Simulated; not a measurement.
A set of cells, compared by their band gap.

Cell A: In2O3 (bixbyite, Ia-3), 40 atoms in the cell, k-point mesh 5×5×5 on the run's own vectors.
Space group Ia-3 (No. 206); a = b = c = 10.2851 Å, α = β = γ = 90.00°

```json
[
 {"atom": "In", "site": "24d", "symmetry": "2..", "x": "0.0000", "y": "0.2500", "z": "0.4662"},
 {"atom": "In", "site": "8b", "symmetry": ".-3.", "x": "0.2500", "y": "0.2500", "z": "0.2500"},
 {"atom": "O", "site": "48e", "symmetry": "1", "x": "0.1098", "y": "0.3458", "z": "0.1181"}
]
```
(The calculation used a cell of 40 atoms; values per cell refer to that cell.)

Cell B: ZnO (wurtzite, P6₃mc), 4 atoms in the cell, k-point mesh 12×12×8 on the run's own vectors.
```cif
data_O2Zn2
_chemical_formula_sum 'Zn2 O2'
_space_group_name_H-M_alt 'P63mc'
_space_group_IT_number 186
_space_group_name_Hall 'P 6c -2c'
_cell_length_a 3.27991
_cell_length_b 3.27991
_cell_length_c 5.29421
_cell_angle_alpha 90.000
_cell_angle_beta 90.000
_cell_angle_gamma 120.000
loop_
_atom_site_label
_atom_site_type_symbol
_atom_site_symmetry_multiplicity
_atom_site_Wyckoff_symbol
_atom_site_fract_x
_atom_site_fract_y
_atom_site_fract_z
_atom_site_occupancy
Zn1 Zn 2 b 0.33333 0.66667 0.00062 1
O1 O 2 b 0.33333 0.66667 0.37969 1
```

All numbers come from an electronic-structure code, plane waves with PAW, its PAW set soft_1, cutoff 420 eV, 500 eV for r2SCAN. The structures are at rest with PBE; other levels are single points on them. HSE06 runs on coarser k-point meshes, which give the PBE gaps of the finer ones within 0.03 eV. Neutral cells; Fermi-Dirac smearing of at most 0.05 eV in the solids, energies taken to zero width. The lattices are those relaxed with PBE, so at other levels the solids can be strained, which adds to the spread. Larger cells are relaxed from a start prepared with the learned potential CHGNet, on a coarser mesh till forces fall under 0.03 eV/Å, which some starts already meet. The structures are the rest points that the relaxations reached, not proven lowest. Spin-orbit coupling is left out. A dispersion term ran beside these levels; it doesn't touch the electrons. Gaps are highest filled to lowest empty Kohn-Sham level on the run's k-point mesh, states of defects and surfaces included; edges off the mesh make the true gap smaller, and under 0.08 eV counts as none; a gap is called direct where the least direct separation is within 0.02 eV of it.

Problem. Give the band gap (eV) at the level r2SCAN, cell by cell.

Solution. 
```json
[
 {"system": "A", "r2SCAN": "1.45"},
 {"system": "B", "r2SCAN": "1.17 (direct)"}
]
```

With r2SCAN the value of A exceeds that of B by 0.28 eV.

Problem. How do the other levels compare?

Solution. 
| cell | PBE | HSE06 |
|---|---|---|
| A | 0.94 | 2.36 |
| B | 0.74 (direct) | 2.42 |

With PBE the value of A exceeds that of B by 0.2 eV. With HSE06 the value of B exceeds that of A by 0.06 eV.
